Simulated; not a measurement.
A junction of SrTiO3 and SrHfO3 (cubic perovskite type) with the (001) plane, the lattice of SrHfO3, an extra in-plane strain of -1 %, plain interfaces has a valence offset of -0.25 eV and a conduction offset of +1.98 eV (SrHfO3 less SrTiO3; cell of 4/4 layers).

Plane-wave PAW runs of the program at 420 eV without spin–orbit coupling: superlattices relaxed at PBE give the line-up of the potential, and HSE06 the edges of the strained bulks, on coarser meshes and at the points of PBE's edges. Conduction edges are the lowest valleys, and lattices are PBE's, which mostly lie over measured ones. Materials are held in the type named, stable or not.

The perovskites are held by symmetry untilted and without in-plane polar shifts, which SrTiO3 stretched this far would tend to take up.

The pair is picked from cases where an offset moves by 0.05 eV or more; larger jumps than 0.2 eV per 1 % of strain, or 0.6 eV, are left out as doubtful line-ups.

### Question
How do they change on going to an extra in-plane strain of 0 %, all else kept?

### Answer
The valence offset stays within 0.05 eV, at -0.23 eV, and the conduction offset rises by about 0.05 eV, to +2.03 eV.
